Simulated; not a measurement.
Contacts to SiC-3C (001, Si face)

Plane-wave PAW runs of the program at PBE, 420 eV, without spin–orbit coupling and spin-polarised for magnetic metals alone: periodic stacks cut from bulk faces, the metal strained to the host (Mo and Y are compressed along one in-plane axis and stretched along the other, each by more than the mean listed), one local minimum each, barriers from the potential line-up. PBE gaps are too small, so electron and hole barriers sum to less than measured.

```tsv
metal face	host face	atoms; faces of host | metal; metal's mean in-plane strain (%)	hole barrier (eV)	electron barrier (eV)
(1) TaC-rs (001)	SiC-3C (001)	23; Si/Si | CTa/CTa; -2.1	?	?
(2) Mo (110)	SiC-3C (001)	53; Si/Si | Mo/Mo; +1.0	0.90	0.47
(3) Pd (001)	SiC-3C (001)	74; Si/Si | Pd/Pd; -0.7	?	?
(4) Pt (001)	SiC-3C (001)	74; Si/Si | Pt/Pt; -1.3	0.72	0.65
(5) Y (001)	SiC-3C (001)	86; Si/Si | Y/Y; -0.3	1.16	0.21
```

### Question
Some entries are withheld; supply them.

### Answer

- (1) TaC-rs (001), hole barrier (eV): 1.19
- (1) TaC-rs (001), electron barrier (eV): 0.18
- (3) Pd (001), hole barrier (eV): 0.82
- (3) Pd (001), electron barrier (eV): 0.55
